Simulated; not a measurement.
Data:

End structure of a slab of composition Bi (8 atoms a cell, 13.5 Å from the lowest to the highest atom), a constructed model, named by its composition alone, at the in-plane lattice given:

```yaml
crystal:
  lattice:
    - [4.54000, 0.00000, 0.00000]
    - [-2.27000, 3.93176, 0.00000]
    - [0.00000, 0.00000, 30.50000]
  atoms:
    - { symbol: Bi, position: [0.66667, 0.33333, 0.26153] }
    - { symbol: Bi, position: [0.00000, 0.00000, 0.31501] }
    - { symbol: Bi, position: [0.33333, 0.66667, 0.39207] }
    - { symbol: Bi, position: [0.66667, 0.33333, 0.44508] }
    - { symbol: Bi, position: [0.00000, 0.00000, 0.52069] }
    - { symbol: Bi, position: [0.33333, 0.66667, 0.57370] }
    - { symbol: Bi, position: [0.66667, 0.33333, 0.65076] }
    - { symbol: Bi, position: [0.00000, 0.00000, 0.70424] }
```

Slab: 8 atoms; k 9x9x1, smearing 0.1 eV, dipole-corrected; all atoms relaxed; held to the start's symmetry, so lower structures may exist; no spin, no spin-orbit, no U.

Q: What is the computed work function of the top face (PBE with D3(BJ) dispersion)?

A: 4.04 eV
